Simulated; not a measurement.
A bare Ti wire along [11-20], 7 atoms a period, stretched and compressed along its axis from its relaxed period of 2.791 Å, atoms relaxed at each length.

All values below come from PBE (plane waves to 420 eV, PAW). Mesh 1×1×22. No spin polarisation, so a magnetic state wasn't tested. One-dimensional cell, images about 11 Å apart. An idealised model, cut from the bulk lattice. It keeps the symmetry and period of its start, so it need not be a minimum against all distortions. Buckling under compression is shut out by symmetry and the short period. Energies are free energies at a Fermi–Dirac width of 0.05 eV, from the unstrained cell.

| strain (%) | energy (meV a period) | axial force (nN) |
|---|---|---|
| -3.0 | +49 | -1.80 |
| -1.5 | +12 | -0.94 |
| 0.0 | 0 | 0.00 |
| +1.5 | +12 | +0.87 |
| +3.0 | (withheld) | (withheld) |
| +6.0 | (withheld) | (withheld) |

Problem. Some entries are withheld; supply them.

Solution. 
- +3.0, energy (meV a period): +44
- +3.0, axial force (nN): +1.59
- +6.0, energy (meV a period): +154
- +6.0, axial force (nN): +2.53
